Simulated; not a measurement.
The starting structures come from a database of crystals and need not be the phases stable at ambient conditions.

 Where the default PAW files enter, the runs use the earlier of the program's two default sets.

By PBEsol, the system below comes out a metal.

Data:

```
CELL_PARAMETERS angstrom
      3.82194     0.00000     0.00000
     -1.91097     3.30990     0.00000
      0.00000     0.00000     4.72109
ATOMIC_POSITIONS crystal
  Fe 0.33333 0.66667 0.67907
  Fe 0.66667 0.33333 0.32093
  Fe 0.00000 0.00000 0.50000
  Fe 0.00000 0.00000 0.00000
  Si 0.66667 0.33333 0.81882
  Si 0.33333 0.66667 0.18118
```

Space group of this cell: P-3m1. The cell is strained (all lengths scaled by 0.98); by PBEsol its mean pressure is 12.6 GPa.

Signs of the converged moments (0: under 0.4 μB), in the order of the atoms: + + + 0 0 0.

The current flows along the normal of the first two printed cell vectors, the (001) plane of the conventional cell. No spin-orbit coupling; the value is a mean over 0.1 eV about the Fermi level. The run is spin-polarised; it started with the moment of the fourth Fe opposite to those of the other three and did not keep that order. The state it reached was not compared with others.

Problem. Predict the ballistic conductance per area from the program with PBEsol.

Solution. 0.41 × 10¹⁵ S/m² for both spins, 0.37 from spin up and 0.041 from spin down (polarisation 80 %).
